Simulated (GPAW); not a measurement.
GPAW 25.7.0, DFT, PBE, plane waves, PAW datasets of gpaw-data 1.0.1: NaHO (from the phase in space group 11, mp-23940) (H2O2Na2), 6 atoms. Basis and mesh were picked for this test and aren't claimed converged.

```
Property                                                                  Value
-------------------------------------------  ----------------------------------
cell                                         3.38, 3.37, 5.61 Å; 90, 106.1, 90°
task                                                                        scf
mode.name                                                                    pw
mode.ecut                                                                500 eV
xc                                                                          PBE
k mesh                                                                    4×4×4
kpts.gamma                                                                 true
occupations.name                                                    fermi-dirac
occupations.width                                                      0.001 eV
convergence.density (electrons an electron)                               1e-05
maxiter                                                                     150
parallel.kpt                                                                  2
parallel.band                                                                 1
parallel.domain                                                               1
parallel.sl_auto                                                          false
parallel.augment_grids                                                     true
eigensolver.name                                                  dav (default)
eigensolver.niter                                                   2 (default)
mixer.method                                                 separate (default)
convergence.eigenstates (eV² an electron)                       4e-08 (default)
convergence.energy (eV an electron)                            0.0005 (default)
k-points after symmetry                                                      36
bands                                                                        21
electrons                                                                    28
plane waves                                                                1572
coarse grid                                                            18*18*30
symmetry operations                                                           2
```

One run each.

All on 2 ranks. Base settings, kept where nothing else is said: mixer.backend = pulay (default), mixer.beta = 0.05 (default), mixer.nmaxold = 5 (default), mixer.weight = 50 (default). The settings tried:
- the base settings
- mixer.beta = 0.1, mixer.nmaxold = 1
- mixer.nmaxold = 16, mixer.weight = 100
- mixer.backend = fft
- mixer.beta = 0.2
- mixer.beta = 0.3, mixer.nmaxold = 3, mixer.weight = 1
- mixer.beta = 0.4, mixer.nmaxold = 8, mixer.weight = 1
- mixer.backend = broyden, mixer.beta = 0.2
- mixer.backend = broyden, mixer.beta = 0.4, mixer.nmaxold = 8
- mixer.beta = 0.1, mixer.nmaxold = 10
- mixer.backend = broyden
- mixer.beta = 0.6, mixer.nmaxold = 8, mixer.weight = 1
- mixer.beta = 0.02, mixer.weight = 100
- mixer.beta = 0.2, mixer.nmaxold = 8, mixer.weight = 10

Task: Name the extremes by SCF iterations: fewest, most, and any that don't converge.

Result: Fewest SCF iterations, with those close behind: mixer.beta = 0.4, mixer.nmaxold = 8, mixer.weight = 1 (10); mixer.beta = 0.6, mixer.nmaxold = 8, mixer.weight = 1 (11); mixer.backend = broyden, mixer.beta = 0.4, mixer.nmaxold = 8 (11); mixer.beta = 0.2, mixer.nmaxold = 8, mixer.weight = 10 (13); mixer.beta = 0.3, mixer.nmaxold = 3, mixer.weight = 1 (13). Most among those that reach the base run's result: mixer.beta = 0.1, mixer.nmaxold = 1 (88). All converged.

```
setting                                                       SCF iterations        end
------------------------------------------------------------  --------------  ---------
mixer.beta = 0.4, mixer.nmaxold = 8, mixer.weight = 1                     10  converged
mixer.beta = 0.6, mixer.nmaxold = 8, mixer.weight = 1                     11  converged
mixer.backend = broyden, mixer.beta = 0.4, mixer.nmaxold = 8              11  converged
mixer.beta = 0.2, mixer.nmaxold = 8, mixer.weight = 10                    13  converged
mixer.beta = 0.3, mixer.nmaxold = 3, mixer.weight = 1                     13  converged
mixer.beta = 0.1, mixer.nmaxold = 10                                      15  converged
mixer.beta = 0.2                                                          15  converged
mixer.backend = broyden, mixer.beta = 0.2                                 16  converged
mixer.nmaxold = 16, mixer.weight = 100                                    16  converged
the base settings                                                         17  converged
mixer.backend = fft                                                       21  converged
mixer.backend = broyden                                                   30  converged
mixer.beta = 0.02, mixer.weight = 100                                     30  converged
mixer.beta = 0.1, mixer.nmaxold = 1                                       88  converged
```
